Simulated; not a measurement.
Start from Sn in the diamond structure (space group Fd-3m, No. 227).

```xyz
2
Lattice="0.0000 3.2705 3.2705 3.2705 0.0000 3.2705 3.2705 3.2705 0.0000" Properties=species:S:1:pos:R:3 pbc="T T T"
Sn     1.6352     1.6352     1.6352
Sn     0.0000     0.0000     0.0000
```

Cartesian axes are those of the cell as printed.

The values are results of PBEsol, PAW, 420 eV (scalar-relativistic without spin-orbit coupling), earlier PAW set, not measurements.

Free-standing slabs (2 atom(s) a layer) normal to [110] with 15 Å of vacuum; in-plane cell held at bulk.

The bulk crystal (base) was cut to a slab of 5 layers (after), whose atoms were relaxed within the symmetry of the cut. This keeps the two atoms of each surface layer at the same height, so the surface chains could not buckle. Results:

| quantity | base | after |
|---|---|---|
| shortest interatomic distance | 2.832 Å | 2.815 Å |
| excess energy per area of both faces (slab less bulk energy over the cell's area: twice a surface energy) (uncertain by up to 0.05 J/m²) | – | 1.74 J/m² |

For comparison, the shortest interatomic distance in the other runs, which doesn't vary steadily with thickness: 6 layers gives 2.826 Å; 4 layers gives 2.825 Å; 3 layers gives 2.800 Å; 2 layers gives 2.774 Å.

The excess energy carries the mismatch between the slab's and the bulk's meshes. Stability against distortions was not tested.
